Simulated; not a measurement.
A computed series for AlN: alloy series

The reference is AlN in the zinc blende structure (space group F-43m, No. 216; a = 4.403 Å).

The other end (x = 1) is GaN in the zinc blende structure (space group F-43m, No. 216): 11.77 Å³/atom, gap 1.54 eV; this end may not be an ambient phase.

Ga replaces a fraction x of Al; each row is one arrangement (x, atoms in the cell, starting space group or random), fully relaxed.

Calculations: PBE, spin-orbit coupling left out, earlier PAW set.

Notes on the quantities. deviation of the volume from the linear: Vegard-type) interpolation; bowing parameter b of this ordering: Eg = [1−x] Eg[0] + x Eg[1] − b x [1−x].

| variant | density | mixing energy | deviation of the volume from the linear | bowing parameter b of this ordering |
|---|---|---|---|---|
| base | 3.19 g/cm³ | – | – | – |
| x(Ga) = 0.25, 8 atoms, R3m | 3.92 g/cm³ | +5 meV/atom | 0.0 % | -0.4 eV |
| x(Ga) = 0.25, 8 atoms, Pmm2 | 3.93 g/cm³ | +2 meV/atom | -0.1 % | -1.5 eV |
| x(Ga) = 0.25, 8 atoms, Amm2 | 3.92 g/cm³ | +3 meV/atom | -0.1 % | -1.5 eV |
| x(Ga) = 0.333, 6 atoms, Imm2 | 4.16 g/cm³ | +1 meV/atom | -0.1 % | -1.5 eV |
| x(Ga) = 0.667, 6 atoms, I-4m2 | 5.07 g/cm³ | +3 meV/atom | -0.1 % | -0.5 eV |
| x(Ga) = 0.667, 6 atoms, P3m1 | 5.06 g/cm³ | +6 meV/atom | -0.1 % | 0.0 eV |
| x(Ga) = 0.75, 8 atoms, Amm2 | 5.28 g/cm³ | +4 meV/atom | -0.1 % | -0.3 eV |
| x(Ga) = 0.75, 8 atoms, Cm | 5.28 g/cm³ | +2 meV/atom | -0.1 % | -0.4 eV |
| x(Ga) = 0.75, 8 atoms, R3m | 5.28 g/cm³ | +5 meV/atom | -0.1 % | 0.1 eV |

These are small ordered cells, not random alloys; other orderings at the same x differ. Stability against distortions was not tested. This is not the structure that AlN has at room temperature and ambient pressure. This is not the structure that GaN has at room temperature and ambient pressure.
